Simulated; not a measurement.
Base system: GaAgS$_{2}$ in the chalcopyrite structure (space group I-42d, No. 122; a = 5.651 Å, c = 10.499 Å). Axes: x, y, z lie along a, b, c of the conventional cell.

The values are results of PBEsol, without spin-orbit coupling, not measurements.

For the base:

The pressure is 0.00 GPa and the electron mass is 0.12 mₑ along c, 0.14 mₑ across (at Γ).

The change: tensile biaxial strain of 0.74 % in the plane normal to [001], as in epitaxy on a mismatched substrate; the out-of-plane cell vector and the atoms relax.

Task: Predict the new pressure.

Result: The pressure (mean of the normal stresses, compression positive) goes from zero to -0.32 GPa.

Task: Predict the new electron mass.

Result: The electron mass changes from 0.12 mₑ along c, 0.14 mₑ across (at Γ) to 0.12 mₑ out of plane, 0.14 mₑ in plane (at Γ).

The levels and masses belong to the bands next to the band gap. Masses are band curvatures over ±0.01 Å⁻¹ around the edge. Stability against distortions was not tested.
